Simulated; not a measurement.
Start from Cd in the hcp (Mg type) structure (space group P6_3/mmc, No. 194; a = 3.0294 Å, c = 5.7589 Å; relaxed with 0.1 eV smearing). Axes: x lies along a and z along c of the hexagonal cell.

Calculations: PBE, PAW, 420 eV (no spin-orbit coupling).

Modification: a pure shear with ε_xz = ε_zx = 0.0200, atoms relaxed at fixed cell.

**Question.** Predict the stress tensor and what it implies for the stiffness.

**Answer.** Stress of the strained cell less that of the base (GPa, compression positive):
```
    0.2     0.0    -0.4
    0.0     0.0     0.0
   -0.4     0.0     0.0
```

Then −Δσ/γ with γ = 2ε = 0.0400 gives secant stiffness values (nonlinear terms included at this strain): C55 ≈ 8.9 GPa.

Stability against distortions was not tested.
